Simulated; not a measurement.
System: SrAlO2F (model structure, started from the SrVO2H type, P4/mmm, No. 123, 5 atoms in the cell). Method: dielectric-dependent PBEsol hybrid (plane waves, PAW).

Run with plane-wave cutoff 460 eV, 6×6×6 k mesh, Fermi–Dirac smearing 0.01 eV, exact-exchange fraction 0.296 as found, scalar-relativistic PAW data made under PBE.

Cell (relaxed with PBEsol):

```yaml
crystal:
  lattice:
    - [3.77597, 0.00000, 0.00000]
    - [0.00000, 3.77597, 0.00000]
    - [0.00000, 0.00000, 3.81256]
  atoms:
    - { symbol: Sr, position: [0.50000, 0.50000, 0.50000] }
    - { symbol: Al, position: [0.00000, 0.00000, 0.00000] }
    - { symbol: O, position: [0.50000, 0.00000, 0.00000] }
    - { symbol: O, position: [0.00000, 0.50000, 0.00000] }
    - { symbol: F, position: [0.00000, 0.00000, 0.50000] }
```

Q: Predict the band gap, smallest direct gap on the k points sampled and direct gap at Γ.

A: 
band gap: 6.50 eV (on the SCF k mesh)
smallest direct gap on the k points sampled: 7.43 eV
direct gap at Γ: 7.43 eV

Note: the relaxation could raise the start's symmetry but not lower it, so the cell can be a saddle point; cell and atoms aren't relaxed at this level (pressure -4.4 GPa).

Spin–orbit coupling is not included.

Static lattice: no zero-point or thermal effects.

The result took very roughly 3 core-minutes.

A model structure was made by putting elements into a prototype or built by hand; it is no filed structure, need not be a known phase, and can be a saddle point held by its symmetry.
